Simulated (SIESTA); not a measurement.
Input and output of a self-consistent single point for ZnS (R3m, 2 atoms in the cell) (SIESTA).

Method of the run: GGA PBE, numerical atomic orbitals TZDP, PseudoDojo PBE standard norm-conserving potentials (rewritten from UPF to PSML) (SIESTA).

```
ZnS
1.0
    0.00000     2.71853     2.71853
    2.71853     0.00000     2.71853
    2.71853     2.71853     0.00000
Zn S
1 1
Direct
  0.00531   0.00531   0.00531
  0.25000   0.25000   0.25000
```

Reference input (self-consistent single point, DFT, GGA PBE, numerical atomic orbitals TZP, PseudoDojo PBE standard norm-conserving potentials (rewritten from UPF to PSML)): XC.functional = GGA; XC.authors = PBE; potentials = PseudoDojo PBE standard; PAO.BasisSize = TZP; PAO.EnergyShift = 0.005 Ry; MeshCutoff = 300 Ry; kgrid.MonkhorstPack = 3 3 3; OccupationFunction = FD; ElectronicTemperature = 20 meV; MaxSCFIterations = 150; SCF.Mixer.Method = Pulay; SCF.Mixer.Weight = 0.1. This run's input differs from it in these lines:

```diff
@@ -24,3 +24,3 @@
 XC.authors                   PBE
-PAO.BasisSize                TZP
+PAO.BasisSize                TZDP
 PAO.EnergyShift              0.005 Ry
```

The program printed (abridged):

```
reinit: Reading from file input.fdf

reinit: System Name: ZnS
reinit: System Label: ZnS

POLgen: Polarization orbital for state 3p
Split-norm parameter is too small, (degenerate 2nd zeta):   0.150000

Stopping Program from Node:    0
Stopping Program from Node:    0
```

The program stopped before any SCF iteration, while it built the basis of S: TZDP asks for a second polarization orbital on the 3p state, and the split-norm of 0.15 was too small to make one distinct from the first.

The starting cell has typed, rounded lattice constants, without a prior relaxation at this level. Its lattice was rescaled by up to half a per cent. One atom was moved a little off its site on purpose.
